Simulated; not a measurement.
The parent structure is TlBiS2 (space group R-3m, No. 166).

```yaml
crystal:
  lattice:
    - [2.07859, 1.20008, 7.44473]
    - [-2.07859, 1.20008, 7.44473]
    - [0.00000, -2.40015, 7.44473]
  atoms:
    - { symbol: Tl, position: [0.50000, 0.50000, 0.50000] }
    - { symbol: Bi, position: [0.00000, 0.00000, 0.00000] }
    - { symbol: S, position: [0.26316, 0.26316, 0.26316] }
    - { symbol: S, position: [0.73684, 0.73684, 0.73684] }
```

The values are results of plane-wave PAW DFT at the PBE level (unnamed code 420 eV), no spin-orbit coupling, not measurements.

Strains are applied to the cell and any free atomic positions relax.

One change was made to it. Results:

```tsv
quantity	base	after
valence-band top at Γ (three highest levels, from the VBM)	0.00, -1.44, -1.44 eV	0.00, -1.04, -1.04 eV
width of the top valence band	1.72 eV	1.19 eV
pressure (mean of the normal stresses, compression positive)	0.00 GPa	-2.96 GPa
band gap	0.50 eV	0.72 eV
```

**Question.** What was done to the base?
A. isotropic strain +1.80 %
B. isotropic strain +3.00 %
C. isotropic strain +1.20 %
D. isotropic strain +0.60 %

**Answer.** B, isotropic strain +3.00 %. For comparison, the band gap in the other runs: isotropic strain +1.80 % gives 0.64 eV; isotropic strain +0.60 % gives 0.55 eV; isotropic strain +1.20 % gives 0.60 eV.

With Bi and Tl present, leaving out spin-orbit coupling can change the band edges. No phonon test of stability was made.
